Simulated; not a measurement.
Base system: YN in the rock salt structure (space group Fm-3m, No. 225; a = 4.8563 Å). Axes: x, y, z lie along the cube axes.

Modification: uniaxial strain ε_yy = +5.50 %, all other strain components held at zero; the atoms relax in the strained cell.

Levels (PAW, earlier PAW set): PBEsol (420 eV, scalar-relativistic without spin-orbit coupling); HSE06 (420 eV, scalar-relativistic without spin-orbit coupling).

The geometry is relaxed with PBEsol.

| Item | Value |
|---|---|
| PBEsol lowest conduction level above the VBM at special points | X 0.07 eV; M 0.20 eV; Γ 2.68 eV |

With HSE06 at the same geometry, the lowest conduction level above the VBM at special points changes from X 0.07 eV; M 0.20 eV; Γ 2.68 eV to X 1.06 eV; M 1.20 eV; Γ 3.89 eV.

Single points use the geometry relaxed with PBEsol. The hybrid gap comes from the SCF mesh plus the semilocal run's edge points and a few special points and is an upper bound. The levels and masses belong to the bands next to the band gap. No phonon test of stability was made. Labels are those of the standard path for the cell's own space group.
